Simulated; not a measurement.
Cell and atoms of liquid or glassy (it is in mid-quench) Ta16O40Ag: The frame is taken from the quench, at a set temperature of 1885 K (mean kinetic temperature of the ramp that ends there 1972 K), run with the CHGNet potential and a short-range wall. O atoms were pushed apart under 1.9 Å during the dynamics, to hinder bonds among them. The volume is set by the preparation, not predicted. It is a model cell: composition and starting density were chosen by hand, and all elements were melted together. Levels lie close to the Fermi energy in this frame, and no moments were tried. The stretch lasted under a few ps.

```yaml
crystal:
  lattice:
    - [9.32266, 0.00000, 0.00000]
    - [0.00000, 9.32266, 0.00000]
    - [0.00000, 0.00000, 9.32266]
  atoms:
    - { symbol: Ta, position: [0.75143, 0.56466, 0.71286] }
    - { symbol: Ta, position: [0.83229, 0.05400, 0.01396] }
    - { symbol: Ta, position: [0.91522, 0.32967, 0.46848] }
    - { symbol: Ta, position: [0.24306, 0.12050, 0.57434] }
    - { symbol: Ta, position: [0.92996, 0.67572, 0.07355] }
    - { symbol: Ta, position: [0.74648, 0.92596, 0.34435] }
    - { symbol: Ta, position: [0.62684, 0.91960, 0.74816] }
    - { symbol: Ta, position: [0.15575, 0.19511, 0.17656] }
    - { symbol: Ta, position: [0.54538, 0.25224, 0.55451] }
    - { symbol: Ta, position: [0.62375, 0.36498, 0.92375] }
    - { symbol: Ta, position: [0.03525, 0.71017, 0.54821] }
    - { symbol: Ta, position: [0.04481, 0.26373, 0.83636] }
    - { symbol: Ta, position: [0.24571, 0.49236, 0.99338] }
    - { symbol: Ta, position: [0.24014, 0.82006, 0.79064] }
    - { symbol: Ta, position: [0.67418, 0.51845, 0.29430] }
    - { symbol: Ta, position: [0.39550, 0.97771, 0.23448] }
    - { symbol: O, position: [0.97857, 0.28856, 0.29221] }
    - { symbol: O, position: [0.63952, 0.94744, 0.17143] }
    - { symbol: O, position: [0.76113, 0.53011, 0.52097] }
    - { symbol: O, position: [0.59082, 0.67275, 0.27412] }
    - { symbol: O, position: [0.91551, 0.69353, 0.70447] }
    - { symbol: O, position: [0.94821, 0.83715, 0.40021] }
    - { symbol: O, position: [0.11293, 0.63185, 0.11910] }
    - { symbol: O, position: [0.09012, 0.86137, 0.90833] }
    - { symbol: O, position: [0.19678, 0.89581, 0.57692] }
    - { symbol: O, position: [0.86064, 0.54691, 0.20723] }
    - { symbol: O, position: [0.60747, 0.72405, 0.67841] }
    - { symbol: O, position: [0.28162, 0.36697, 0.17860] }
    - { symbol: O, position: [0.42689, 0.39524, 0.92979] }
    - { symbol: O, position: [0.83837, 0.07544, 0.27128] }
    - { symbol: O, position: [0.18985, 0.41718, 0.80349] }
    - { symbol: O, position: [0.75488, 0.53065, 0.93111] }
    - { symbol: O, position: [0.30973, 0.68230, 0.94471] }
    - { symbol: O, position: [0.43470, 0.89314, 0.84023] }
    - { symbol: O, position: [0.35182, 0.29069, 0.63755] }
    - { symbol: O, position: [0.54567, 0.37807, 0.38949] }
    - { symbol: O, position: [0.02062, 0.54200, 0.43980] }
    - { symbol: O, position: [0.03118, 0.09837, 0.06072] }
    - { symbol: O, position: [0.20460, 0.65293, 0.67943] }
    - { symbol: O, position: [0.88210, 0.83783, 0.15549] }
    - { symbol: O, position: [0.68422, 0.94680, 0.53462] }
    - { symbol: O, position: [0.08090, 0.35429, 0.02033] }
    - { symbol: O, position: [0.18341, 0.08430, 0.77657] }
    - { symbol: O, position: [0.29795, 0.82137, 0.27972] }
    - { symbol: O, position: [0.67683, 0.17008, 0.02158] }
    - { symbol: O, position: [0.59801, 0.41531, 0.72371] }
    - { symbol: O, position: [0.62764, 0.41562, 0.12643] }
    - { symbol: O, position: [0.29881, 0.06406, 0.09785] }
    - { symbol: O, position: [0.86393, 0.17478, 0.84034] }
    - { symbol: O, position: [0.48074, 0.07875, 0.42039] }
    - { symbol: O, position: [0.02798, 0.22067, 0.59934] }
    - { symbol: O, position: [0.58283, 0.14212, 0.71112] }
    - { symbol: O, position: [0.21820, 0.10732, 0.36815] }
    - { symbol: O, position: [0.78175, 0.90442, 0.87184] }
    - { symbol: O, position: [0.89534, 0.40028, 0.74467] }
    - { symbol: O, position: [0.75567, 0.25303, 0.53651] }
    - { symbol: Ag, position: [0.28984, 0.61178, 0.31476] }
```

Computed with PBE, scalar-relativistic without spin-orbit coupling (plane waves to 420 eV, PAW). Sampling: the zone centre alone; Fermi-Dirac width 0.1 eV; no spin polarisation, though the count of electrons is odd. One k-point is coarse where levels lie close to the Fermi energy, as here: forces can move by some tenths of an eV/Å on a denser mesh.

Question: What static pressure (without the ions' kinetic part) does the frame have on this sampling and cutoff?

Answer: 1.58 GPa

Question: What forces act on the atoms?

Answer: 
```json
[
 {"atom": "Ta1", "Fx": "0.07", "Fy": "0.18", "Fz": "0.58"},
 {"atom": "Ta2", "Fx": "-0.36", "Fy": "-1.59", "Fz": "1.55"},
 {"atom": "Ta3", "Fx": "3.57", "Fy": "4.03", "Fz": "2.81"},
 {"atom": "Ta4", "Fx": "-2.09", "Fy": "-0.55", "Fz": "1.74"},
 {"atom": "Ta5", "Fx": "0.16", "Fy": "-2.26", "Fz": "-2.36"},
 {"atom": "Ta6", "Fx": "3.22", "Fy": "-1.35", "Fz": "-0.55"},
 {"atom": "Ta7", "Fx": "-3.52", "Fy": "-0.10", "Fz": "-2.67"},
 {"atom": "Ta8", "Fx": "0.71", "Fy": "4.52", "Fz": "3.20"},
 {"atom": "Ta9", "Fx": "-1.95", "Fy": "0.68", "Fz": "-2.31"},
 {"atom": "Ta10", "Fx": "-1.07", "Fy": "-1.87", "Fz": "3.47"},
 {"atom": "Ta11", "Fx": "1.90", "Fy": "1.02", "Fz": "-1.94"},
 {"atom": "Ta12", "Fx": "1.63", "Fy": "0.54", "Fz": "-2.92"},
 {"atom": "Ta13", "Fx": "1.98", "Fy": "-0.24", "Fz": "-1.93"},
 {"atom": "Ta14", "Fx": "0.21", "Fy": "0.67", "Fz": "1.56"},
 {"atom": "Ta15", "Fx": "1.63", "Fy": "-7.14", "Fz": "1.30"},
 {"atom": "Ta16", "Fx": "4.70", "Fy": "-0.90", "Fz": "4.37"},
 {"atom": "O17", "Fx": "1.60", "Fy": "-0.84", "Fz": "-1.33"},
 {"atom": "O18", "Fx": "-4.09", "Fy": "-0.69", "Fz": "0.04"},
 {"atom": "O19", "Fx": "0.22", "Fy": "-1.09", "Fz": "-4.02"},
 {"atom": "O20", "Fx": "-3.24", "Fy": "6.80", "Fz": "-0.21"},
 {"atom": "O21", "Fx": "-0.18", "Fy": "0.90", "Fz": "0.33"},
 {"atom": "O22", "Fx": "-0.98", "Fy": "-1.02", "Fz": "2.51"},
 {"atom": "O23", "Fx": "0.46", "Fy": "-0.65", "Fz": "-0.54"},
 {"atom": "O24", "Fx": "-0.91", "Fy": "-1.44", "Fz": "-0.22"},
 {"atom": "O25", "Fx": "0.16", "Fy": "1.03", "Fz": "0.55"},
 {"atom": "O26", "Fx": "0.05", "Fy": "0.43", "Fz": "0.08"},
 {"atom": "O27", "Fx": "1.27", "Fy": "0.25", "Fz": "1.48"},
 {"atom": "O28", "Fx": "-0.59", "Fy": "0.00", "Fz": "-0.24"},
 {"atom": "O29", "Fx": "0.62", "Fy": "0.13", "Fz": "1.03"},
 {"atom": "O30", "Fx": "0.21", "Fy": "1.40", "Fz": "-0.03"},
 {"atom": "O31", "Fx": "-0.72", "Fy": "0.55", "Fz": "1.10"},
 {"atom": "O32", "Fx": "0.12", "Fy": "1.57", "Fz": "-0.41"},
 {"atom": "O33", "Fx": "-0.22", "Fy": "-1.78", "Fz": "-0.18"},
 {"atom": "O34", "Fx": "2.54", "Fy": "1.35", "Fz": "-1.59"},
 {"atom": "O35", "Fx": "-0.19", "Fy": "-2.19", "Fz": "-2.48"},
 {"atom": "O36", "Fx": "0.08", "Fy": "0.82", "Fz": "0.68"},
 {"atom": "O37", "Fx": "0.61", "Fy": "-0.76", "Fz": "1.38"},
 {"atom": "O38", "Fx": "-2.09", "Fy": "-0.91", "Fz": "-1.91"},
 {"atom": "O39", "Fx": "-1.29", "Fy": "0.75", "Fz": "-1.31"},
 {"atom": "O40", "Fx": "-0.89", "Fy": "1.97", "Fz": "-0.39"},
 {"atom": "O41", "Fx": "0.22", "Fy": "-0.39", "Fz": "1.86"},
 {"atom": "O42", "Fx": "-1.80", "Fy": "-1.18", "Fz": "1.03"},
 {"atom": "O43", "Fx": "-0.54", "Fy": "2.08", "Fz": "-0.18"},
 {"atom": "O44", "Fx": "0.57", "Fy": "1.72", "Fz": "-0.33"},
 {"atom": "O45", "Fx": "-1.22", "Fy": "1.57", "Fz": "-0.65"},
 {"atom": "O46", "Fx": "0.27", "Fy": "0.34", "Fz": "-1.18"},
 {"atom": "O47", "Fx": "-0.31", "Fy": "0.23", "Fz": "-0.33"},
 {"atom": "O48", "Fx": "-0.90", "Fy": "1.43", "Fz": "-2.73"},
 {"atom": "O49", "Fx": "-0.62", "Fy": "-2.11", "Fz": "1.73"},
 {"atom": "O50", "Fx": "-0.80", "Fy": "0.85", "Fz": "0.30"},
 {"atom": "O51", "Fx": "3.13", "Fy": "-0.77", "Fz": "-0.91"},
 {"atom": "O52", "Fx": "0.78", "Fy": "-4.12", "Fz": "3.16"},
 {"atom": "O53", "Fx": "-0.88", "Fy": "0.61", "Fz": "-1.97"},
 {"atom": "O54", "Fx": "-0.14", "Fy": "0.06", "Fz": "0.96"},
 {"atom": "O55", "Fx": "0.95", "Fy": "1.23", "Fz": "-0.58"},
 {"atom": "O56", "Fx": "-1.92", "Fy": "-1.58", "Fz": "-0.82"},
 {"atom": "Ag57", "Fx": "-0.11", "Fy": "-2.16", "Fz": "0.43"}
]
```
(forces in eV/Å)
